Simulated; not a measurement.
Effect of one layer a cell, next layer shifted by [0, 0], start P-3m1 on hypothetical CdI2 type TaO2

The reference is TaO₂ in the CdI2 type structure (space group P-3m1, No. 164; a = 2.997 Å, c = 4.641 Å; a hypothetical phase, not in the database extracts checked; layered, stacked along the Cartesian z axis).

Modification: the layers are restacked (one layer a cell, next layer shifted by [0, 0], start P-3m1; shifts [u, v] are in units of the layer's in-plane vectors (at 120° in hexagonal layers), while a₁, a₂ are such vectors taken at 60°) and relaxed. This stacking is the reference's own, so both columns describe the same structure and the zero shifts only show that the two relaxations agree.

The values are results of PBEsol-D3(BJ), PAW, 420 eV (no spin-orbit coupling), not measurements. Γ-centred 18×18×10 mesh, Fermi–Dirac width 0.05 eV.

```csv
quantity,base,changed,shift
volume per atom,12.03 Å³,12.03 Å³,0.00 Å³
density,9.80 g/cm³,9.80 g/cm³,0.00 g/cm³
c/a ratio,1.549,1.549,0.000
shortest interatomic distance,2.061 Å,2.061 Å,0.000 Å
energy relative to the base (σ→0),0.00 eV/atom,0.00 eV/atom,0.00 eV/atom
band gap,zero,zero,–
gap between layers,–,2.40 Å,–
layer repeat distance,–,4.64 Å,–
```

Final structure:

```
CELL_PARAMETERS angstrom
      2.99658     0.00000     0.00000
     -1.49829     2.59511     0.00000
      0.00000     0.00000     4.64026
ATOMIC_POSITIONS crystal
  O  0.33333 0.66667 0.25870
  Ta 0.00000 0.00000 0.50000
  O  0.66667 0.33333 0.74130
```

No symmetry-breaking start was tried, so stability is untested. No Hubbard U is applied, and correlation can decide whether such a compound is a metal. All final runs are without spin polarisation. An odd electron count without spin: TaO2.
